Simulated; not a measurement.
Defect: interstitial C in silicon strained by -1.5 % along x and y, z held, neutral cell. The step: several atoms move together, C the farthest; the atom moves 1.42 Å along (-0.05, -0.26, 0.05) of the unit cell; the moving atom starts with neighbours Si at 1.74, 2 Si at 1.81 Å and ends with Si at 1.74, 2 Si at 1.81 Å. Under this strain the two ends are not equivalent: the end lies 0.19 eV above the start (PBE, 2×2×2 mesh), and the forward barrier is counted from the lower one. DFT values are from the program (plane-wave PAW, 420 eV unless said) in a cell of 64 host sites, spin-restricted, static, with no finite-size correction. The charge state is imposed; whether it is stable for some Fermi level was not computed. Sites that were not tried may lie lower. For the PBE band: the saddle point's order was not checked.

```tsv
Level	Forward barrier (eV)	Cost of the band or of the saddle's single point
CHGNet universal potential (has no charge state), its own band	0.41	-
PBE, a 2×2×2 k-point mesh shifted by half a step, band relaxed	0.47	roughly 60 core-minutes
PBE, a 3×3×3 k-point mesh shifted by half a step, same geometries	0.49	roughly 6 core-minutes
```

The program is a quantum-chemistry and plane-wave code.
